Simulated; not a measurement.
Start from Na in the bcc (W type) structure (space group Im-3m, No. 229; a = 4.199 Å; relaxed with 0.1 eV smearing). Axes: x, y, z lie along the cube axes.

Level of theory: PBE/PAW, no spin-orbit coupling.

Base values:

| Property | Result |
|---|---|
| Shortest interatomic distance | 6.872 bohr |

One thing is altered: a pure shear with ε_xy = ε_yx = 0.0143, atoms relaxed at fixed cell.

Problem. What does the calculation give for the stress, energy relative to the base and shortest interatomic distance after the change?

Solution. The stress (xx, yy, zz, yz, xz, xy; compression positive) amounts to (0.0, 0.0, 0.0, 0.0, 0.0, -0.2) GPa; the energy grows by 0.6 meV/atom; the shortest interatomic distance decreases by 0.065 bohr (6.872 bohr → 6.807 bohr).

The cells carry an imposed strain or load. Stability against distortions was not tested.
